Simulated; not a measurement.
## Pressure series in PbI2

The parent structure is PbI$_{2}$ in the CdI2 type structure (space group P-3m1, No. 164; a = 4.560 Å, c = 7.054 Å).

Cell and atoms are relaxed at each pressure.

Computed with r2SCAN+rVV10/PAW, no spin-orbit coupling.

Computed cases, in order: 0 GPa (base); pressure 1.8 GPa; pressure 4.2 GPa; pressure 9 GPa; pressure 18 GPa; pressure 30 GPa; pressure 45 GPa; pressure 60 GPa.

Q: Between which two neighbouring cases does the band gap open or close?

A: Between pressure 9 GPa (1.29 eV) and pressure 18 GPa (zero). The whole series: 0 GPa (base): 2.58 eV; pressure 1.8 GPa: 2.41 eV; pressure 4.2 GPa: 2.29 eV; pressure 9 GPa: 1.29 eV; pressure 18 GPa: zero; pressure 30 GPa: zero; pressure 45 GPa: zero; pressure 60 GPa: zero.

A case with no gap was solved on a k-mesh chosen for an insulator, which is coarse for it. From pressure 30 GPa on, the axis ratios lie over 15 % from the base's, so the cell there is far from its starting form. Spin-orbit coupling, missing from the scalar runs, can matter with I and Pb. Load acts through the strain it causes; cell and atoms are relaxed under it. No phonon test of stability was made. No other phases were tried under pressure. All final runs are without spin polarisation. The zero or small gap of PbI2 under pressure 18 GPa can change with the level of theory.
